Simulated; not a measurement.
Base system: Mo in the bcc (W type) structure (space group Im-3m, No. 229; relaxed with 0.1 eV smearing).

```
CELL_PARAMETERS angstrom
     -1.58059     1.58059     1.58059
      1.58059    -1.58059     1.58059
      1.58059     1.58059    -1.58059
ATOMIC_POSITIONS crystal
  Mo 0.00000 0.00000 0.00000
```

Cartesian axes are those of the cell as printed.

Method: PBE (PAW; 420 eV plane waves; scalar-relativistic without spin-orbit coupling), earlier PAW set.

Now apply this change: uniaxial strain ε_xx = +1.06 %, all other strain components held at zero, atoms relaxed at fixed cell.

Q: Predict the stress tensor and what it implies for the stiffness.

A: Stress of the strained cell less that of the base (GPa, compression positive):
```
   -4.7     0.0     0.0
    0.0    -1.6     0.0
    0.0     0.0    -1.6
```

Then −Δσ_ii/ε with ε = 0.0106 gives relaxed-ion elastic constants: C11 ≈ 443 GPa, C12 ≈ 155 GPa and C13 ≈ 155 GPa.

Stability against distortions was not tested. The final runs are not spin-polarised.
